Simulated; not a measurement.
**(CdTe)2/(HgTe)6 zinc blende (001) superlattice on CdTe**

A (001) superlattice of 2 double layers of CdTe and 6 of HgTe (both in the zinc blende type), in-plane lattice that of CdTe; the cell holds Cd2Te8Hg6.

The numbers are results of PBE (plane waves to 420 eV, PAW), not measurements. Spin–orbit coupling is left out; with elements this heavy it can move edges by tenths of an eV. Its k-point mesh 7×7×1, Fermi–Dirac width 0.01 eV.

* **period**: 26.67 Å
* **in-plane lattice vector**: 4.680 Å
* **PBE gap of the superlattice over the mesh and listed points off it**: under 0.05 eV

```xyz
16
Lattice="4.6798 0.0000 0.0000 0.0000 4.6798 0.0000 0.0000 0.0000 26.6691" Properties=species:S:1:pos:R:3 pbc="T T T"
Cd     0.0000     0.0000     0.0000
Te     2.3399     0.0000     1.6541
Cd     2.3399     2.3399     3.3081
Te     0.0000     2.3399     4.9622
Hg     0.0000     0.0000     6.6333
Te     2.3399     0.0000     8.3043
Hg     2.3399     2.3399     9.9754
Te     0.0000     2.3399    11.6465
Hg     0.0000     0.0000    13.3175
Te     2.3399     0.0000    14.9886
Hg     2.3399     2.3399    16.6597
Te     0.0000     2.3399    18.3307
Hg     0.0000     0.0000    20.0018
Te     2.3399     0.0000    21.6729
Hg     2.3399     2.3399    23.3439
Te     0.0000     2.3399    25.0150
```
